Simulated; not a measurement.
Structures of equal composition on the (100) surface of rock-salt TaC: N on all C sites of the second plane; N on all C sites of the top plane. The slabs share one bottom face, and each structure is named by its start. These are constructed structures in small cells; real faces may alloy, dewet or reconstruct in larger ones, and not all known structures of the face are among them. Slabs of six atomic planes, Fermi-Dirac smearing of 0.1 eV. Bottom of the slabs: a bare face, its two planes held. Relaxed from the named starts with such symmetry as they have, on meshes of like density; energies extrapolated to zero smearing; no spin-orbit coupling, no U. Spin-polarised runs, if any, are marked in brackets, and their order is one that fits the cell; the others ran without spin.

Host crystal: rock-salt TaC, a metal or without a clear band gap (PBE).

These are PBE (plane waves to 420 eV, PAW) values and carry that method's errors.

Put the candidates in order of energy per 1x1 cell, lowest first, for PBE.

N on all C sites of the top plane (0.000 eV), N on all C sites of the second plane (0.658 eV)
